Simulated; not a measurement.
Cell and atoms of liquid or glassy (it is in mid-quench) Ta$_{18}$O$_{40}$: The frame is taken from the quench, at a set temperature of 1885 K (mean kinetic temperature of the ramp that ends there 1707 K), run with the CHGNet potential and a short-range wall. O atoms were pushed apart under 1.9 Å during the dynamics, to hinder bonds among them. The volume is set by the preparation, not predicted. It is a model cell: composition and starting density were chosen by hand, and all elements were melted together. Formal charges leave 10 electrons over. Levels lie close to the Fermi energy in this frame, and no moments were tried. The stretch lasted under a few ps.

```
CELL_PARAMETERS angstrom
      9.55932     0.00000     0.00000
      0.00000     9.55932     0.00000
      0.00000     0.00000     9.55932
ATOMIC_POSITIONS crystal
  Ta 0.43224 0.11166 0.32325
  Ta 0.12990 0.63432 0.06649
  Ta 0.55379 0.88313 0.69480
  Ta 0.05371 0.24484 0.60627
  Ta 0.61739 0.30129 0.90926
  Ta 0.44985 0.63540 0.96902
  Ta 0.44292 0.61487 0.41120
  Ta 0.65338 0.33101 0.54676
  Ta 0.83209 0.92951 0.48437
  Ta 0.71529 0.66747 0.22945
  Ta 0.92654 0.42092 0.28237
  Ta 0.30050 0.19351 0.02840
  Ta 0.86210 0.60229 0.75592
  Ta 0.22811 0.98099 0.51336
  Ta 0.22039 0.93403 0.17156
  Ta 0.15941 0.64811 0.68413
  Ta 0.94573 0.20973 0.95021
  Ta 0.77418 0.02891 0.16085
  O  0.50965 0.58640 0.21641
  O  0.93687 0.01975 0.06474
  O  0.42174 0.96299 0.58240
  O  0.17447 0.06985 0.30811
  O  0.82296 0.07644 0.35666
  O  0.96792 0.68998 0.58013
  O  0.78390 0.77723 0.38418
  O  0.75270 0.48412 0.37172
  O  0.73475 0.14003 0.97239
  O  0.56414 0.29968 0.72114
  O  0.58082 0.06065 0.20045
  O  0.29693 0.71739 0.12074
  O  0.76285 0.47017 0.64726
  O  0.49598 0.45568 0.53392
  O  0.24413 0.62696 0.50793
  O  0.89867 0.28319 0.14691
  O  0.24037 0.17623 0.63554
  O  0.05974 0.82650 0.16334
  O  0.34809 0.88861 0.33468
  O  0.84415 0.38436 0.91121
  O  0.02133 0.64911 0.87906
  O  0.42653 0.28395 0.91563
  O  0.07217 0.42836 0.67153
  O  0.72714 0.96152 0.66559
  O  0.37892 0.24300 0.20847
  O  0.70467 0.71262 0.76395
  O  0.11127 0.45792 0.15792
  O  0.26030 0.59253 0.86843
  O  0.87601 0.58661 0.15105
  O  0.13483 0.27022 0.94803
  O  0.47037 0.77502 0.84734
  O  0.53450 0.73608 0.51175
  O  0.21026 0.85197 0.67270
  O  0.26326 0.01099 0.97979
  O  0.93234 0.17534 0.75826
  O  0.54138 0.17500 0.46779
  O  0.70345 0.83766 0.12446
  O  0.59924 0.50672 0.95991
  O  0.01290 0.98531 0.55337
  O  0.00116 0.30523 0.42261
```

Method: PBE, scalar-relativistic without spin-orbit coupling (plane waves to 420 eV, PAW). Sampling: the zone centre alone; Fermi-Dirac width 0.1 eV; no spin polarisation. One k-point is coarse where levels lie close to the Fermi energy, as here: forces can move by some tenths of an eV/Å on a denser mesh.

Task: What static pressure (without the ions' kinetic part) does the frame have on this sampling and cutoff?

Result: 0.74 GPa

Task: Give the DFT forces beside those of the CHGNet potential, and the mean absolute difference of the components.

Result: 
```
atom     Fx     Fy     Fz  Fx CHGNet  Fy CHGNet  Fz CHGNet
----  -----  -----  -----  ---------  ---------  ---------
Ta1   -0.43  -3.93   1.25       0.40      -5.43       2.65
Ta2   -2.88  -1.45  -1.64      -2.24      -0.78      -0.64
Ta3   -0.14  -2.92  -0.67       0.29      -2.47      -0.61
Ta4    0.48   0.26   1.74       1.22       0.18       1.71
Ta5    4.04   1.83  -0.34       3.61       1.48      -0.45
Ta6   -1.96  -1.74   2.00      -1.43      -1.35       1.96
Ta7   -2.82  -2.32   1.16      -2.45      -2.31       0.66
Ta8   -1.13   2.71  -0.33      -1.18       1.96      -0.11
Ta9    2.34   1.85   4.39       1.36       1.32       3.07
Ta10  -1.46  -0.80  -0.29      -0.74      -0.70      -0.07
Ta11  -0.15  -0.86  -2.30       0.14      -0.21      -1.79
Ta12  -2.01   0.14   0.20      -1.18       0.61       0.14
Ta13  -1.73  -0.23  -2.11      -1.41       0.13      -2.10
Ta14  -0.46   0.56   0.87      -0.08      -0.20       0.77
Ta15   1.64  -1.07  -0.27       0.11      -1.44      -0.31
Ta16  -1.10   1.85  -1.02      -0.71       1.44      -1.37
Ta17  -1.80   1.11   0.19      -1.27       1.10       0.62
Ta18  -1.85  -0.65   0.23      -1.54      -0.43       0.57
O19    1.31   0.65   0.61       1.04       0.67       0.13
O20    2.67   1.50  -2.11       2.55       1.20      -2.17
O21    0.64   0.67   0.76       0.15       1.05       0.03
O22    0.19   0.29   1.76      -0.23       1.04       1.18
O23   -0.53  -0.21  -1.02      -0.06       0.07      -0.76
O24   -0.06  -0.93   3.67       0.02      -0.91       3.36
O25   -0.50  -1.59  -1.87      -0.33      -1.69      -1.14
O26   -0.01  -1.17  -0.44       0.08      -0.58      -0.62
O27   -1.53   0.24   0.15      -1.46       0.17       0.05
O28    1.94  -1.39   0.17       1.35      -1.13       0.23
O29   -1.26   0.33   0.42      -1.38       0.57       0.15
O30    1.80   1.36  -0.34       1.56       0.26      -0.80
O31    0.87  -1.23  -0.23       1.21      -0.85      -0.13
O32   -0.20   1.18  -2.76      -0.18       0.90      -2.15
O33    2.15  -0.77  -1.08       1.53      -0.75      -0.46
O34   -0.56  -0.01   1.69      -0.46      -0.14       1.58
O35   -1.68  -1.17  -2.01      -1.85      -0.59      -1.28
O36   -0.39  -2.95  -0.56       0.54      -2.13      -0.24
O37   -0.42   0.35   0.25       0.22       0.39       0.64
O38   -0.69  -0.09  -0.70      -0.64       0.08      -0.67
O39   -0.60   0.47   0.41      -0.59       0.23       0.35
O40   -1.21   0.10   0.51      -1.84      -0.03       0.63
O41    0.62   0.55   0.21       0.20       0.22       0.13
O42    1.61   1.30  -1.81       1.23       1.02      -1.28
O43   -1.20   5.13  -1.79      -1.24       4.60      -2.25
O44    1.80   0.19   0.03       1.34       0.22       0.19
O45    0.15   1.97   0.69       0.10       1.68       0.33
O46    0.99   0.34   1.18       1.15       0.02       0.78
O47    0.88   0.31   0.20       0.17       0.57      -0.08
O48    0.26  -0.17   0.84       0.36      -0.14      -0.04
O49   -0.12   1.88  -0.55      -0.44       1.34      -0.47
O50    1.28   1.78   1.70       1.65       2.09       2.02
O51   -0.58  -2.74   0.23      -0.66      -1.58       0.14
O52   -0.11  -1.94  -0.32      -0.08      -1.26      -0.10
O53    0.75  -0.34  -1.44       0.61      -0.44      -1.90
O54    1.90   1.18   0.76       1.13       0.85       0.24
O55    0.91   0.26   0.47       0.55      -0.31       0.08
O56   -0.09  -0.76   0.02      -0.62      -0.26      -0.09
O57   -0.09   1.03  -1.07       0.21       0.96      -0.69
O58    0.50   0.04   0.30       0.18      -0.29       0.38
```
(forces in eV/Å)
Mean absolute difference 0.368 eV/Å against an r.m.s. DFT component of 1.43 eV/Å.
